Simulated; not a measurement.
A junction of MgSe and CdS (zinc blende or diamond type) with the (110) plane, the lattice of CdS, plain interfaces has a valence offset of +0.26 eV and a conduction offset of -1.20 eV (CdS less MgSe; cell of 7/7 layers).

Plane-wave PAW runs of the program at 420 eV without spin–orbit coupling: superlattices relaxed at PBE give the line-up of the potential, and HSE06 the edges of the strained bulks, on coarser meshes and at the points of PBE's edges. Conduction edges are the lowest valleys, and lattices are PBE's, which mostly lie over measured ones. Materials are held in the type named, stable or not, and perovskites are cubic and untilted by symmetry.

The pair is picked from cases where an offset moves by 0.05 eV or more; larger jumps than 0.2 eV per 1 % of strain, or 0.6 eV, are left out as doubtful line-ups.

Q: How do they change on going to the lattice of Ge, all else kept?

A: The valence offset moves by -0.08 eV to +0.18 eV, and the conduction offset stays within 0.05 eV, at -1.21 eV.
